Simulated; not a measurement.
**KMgF3: strain along the normal**

KMgF3 (cubic perovskite, Pm-3m, 12.717 Å³/atom at rest) under an equal strain ε in the (001) plane with the normal axis free, as in a coherent film. PBEsol in a plane-wave DFT program (PAW, default set), 420 eV, 8×8×8 Γ-centred mesh, Fermi-Dirac smearing 0.05 eV; ions are relaxed within the symmetry of each cell.

Here s stands for strain and y for normal strain.

| strain (%) | normal strain (%) |
|---|---|
| -3.00 | ? |
| -1.20 | 0.72 |
| -0.60 | 0.35 |
| 0.00 | 0.00 |
| 0.60 | -0.33 |
| 1.20 | -0.65 |

Taking a straight line for y over the 5 complete rows: Means: s 0, y 0.018. About the means, the sum of products is -2.0520 and the sum of squares of s is 3.6000; the slope is their ratio. Least squares gives y = 0.018 - 0.5700·s. Residuals (row less fit): 0.018, -0.010, -0.018, -0.006, 0.016; standard error 0.019 (degrees of freedom: 3). The slope, -0.57 ± 0.01, is the elastic response of the normal axis, −2C12/C11 for this plane.

Problem. What does the fit predict for y at s = -3.00, and how far is the calculated value from it?

Solution. y = 0.018 - 0.5700 × (-3.0) = 1.728%. The calculation gives 1.88%, 0.152% above the prediction (6.0 % of the range of y in the table). The row lies outside the fitted rows, so this is an extrapolation. From the scatter of the fitted rows alone, a prediction at this place has a standard error of 0.036%, so the miss is 4.2 times that.

One order more, fitted to all 11 runs of the series, follows each within 0.01, so the miss is the next term of a smooth law. The primitive cell can neither tilt nor turn polar against its symmetry, as such crystals can under strain. Rows are the converged runs of the series near zero and its far end; series whose fitted rows scatter by over a few per cent of the range, as at a crossing or softening among them, aren't shown in this form. Most that stay on the fit to the last digits aren't either.
